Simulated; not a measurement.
Cell and atoms of molten Nb₁₈O₄₀: The frame is taken from the liquid, at a set temperature of 2300 K (mean kinetic temperature of the stretch 2366 K), run with the CHGNet potential and a short-range wall. O atoms were pushed apart under 1.9 Å during the dynamics, to hinder bonds among them. The volume is set by the preparation, not predicted. It is a model cell: composition and starting density were chosen by hand, and all elements were melted together. Formal charges leave 10 electrons over. Levels lie close to the Fermi energy in this frame, and no moments were tried. The stretch lasted under a few ps.

```
CELL_PARAMETERS angstrom
      9.46933     0.00000     0.00000
      0.00000     9.46933     0.00000
      0.00000     0.00000     9.46933
ATOMIC_POSITIONS crystal
  Nb 0.01135 0.89999 0.07675
  Nb 0.01828 0.20489 0.46380
  Nb 0.01397 0.31735 0.00492
  Nb 0.29729 0.39767 0.15565
  Nb 0.07420 0.63286 0.81870
  Nb 0.91046 0.57027 0.49886
  Nb 0.15202 0.91115 0.45382
  Nb 0.38333 0.13617 0.08144
  Nb 0.35764 0.39591 0.71397
  Nb 0.71557 0.27724 0.22714
  Nb 0.71844 0.02812 0.47872
  Nb 0.31176 0.77092 0.21687
  Nb 0.51172 0.76341 0.66172
  Nb 0.64836 0.20793 0.85817
  Nb 0.63008 0.65370 0.04842
  Nb 0.55575 0.58271 0.37531
  Nb 0.22334 0.05380 0.78483
  Nb 0.66070 0.95678 0.06942
  O  0.67673 0.00064 0.86111
  O  0.33541 0.56827 0.24331
  O  0.34597 0.22867 0.26097
  O  0.90283 0.95833 0.45782
  O  0.59644 0.18502 0.06471
  O  0.56704 0.36174 0.76048
  O  0.83368 0.24850 0.86752
  O  0.02968 0.44747 0.88089
  O  0.06146 0.58746 0.39186
  O  0.85692 0.01594 0.12392
  O  0.11236 0.77560 0.59424
  O  0.40509 0.92265 0.71547
  O  0.32555 0.37738 0.97249
  O  0.08986 0.40880 0.19067
  O  0.99696 0.69872 0.97932
  O  0.64377 0.05414 0.28682
  O  0.63803 0.88616 0.58151
  O  0.52365 0.74862 0.21666
  O  0.45848 0.94917 0.07375
  O  0.84019 0.20269 0.39051
  O  0.48698 0.55901 0.57004
  O  0.77572 0.79261 0.09541
  O  0.36351 0.16073 0.85860
  O  0.93180 0.62747 0.68871
  O  0.61546 0.69423 0.79926
  O  0.07692 0.84355 0.25082
  O  0.62647 0.38989 0.35629
  O  0.09877 0.92892 0.91209
  O  0.83834 0.39375 0.12198
  O  0.08389 0.06399 0.62755
  O  0.56470 0.48548 0.12765
  O  0.33899 0.89534 0.38292
  O  0.08191 0.08168 0.33747
  O  0.15018 0.15217 0.01305
  O  0.27945 0.56154 0.76027
  O  0.75303 0.64804 0.32958
  O  0.63138 0.15207 0.63351
  O  0.24834 0.30209 0.56835
  O  0.94439 0.38761 0.57610
  O  0.32211 0.74080 0.02387
```

Calculation: PBE, scalar-relativistic without spin-orbit coupling (plane waves to 420 eV, PAW). Sampling: the zone centre alone; Fermi-Dirac width 0.1 eV; no spin polarisation. One k-point is coarse where levels lie close to the Fermi energy, as here: forces can move by some tenths of an eV/Å on a denser mesh.

Problem. What static pressure (without the ions' kinetic part) does the frame have on this sampling and cutoff?

Solution. -0.46 GPa

Problem. Which atoms bear the largest forces, and how large is the r.m.s. force component?

Solution. Nb3 (6.12 eV/Å along [-0.32, -0.57, 0.76]), Nb14 (4.98 eV/Å along [0.18, -0.23, -0.96]), Nb2 (4.82 eV/Å along [0.23, 0.14, 0.96]), Nb4 (4.65 eV/Å along [-0.59, 0.37, 0.71]), Nb7 (4.42 eV/Å along [-0.81, -0.22, 0.54]), O46 (4.23 eV/Å along [0.47, 0.18, -0.86]), Nb12 (4.14 eV/Å along [0.33, -0.24, -0.91]), O54 (3.81 eV/Å along [-0.28, -0.48, 0.83]). The r.m.s. component is 1.61 eV/Å.
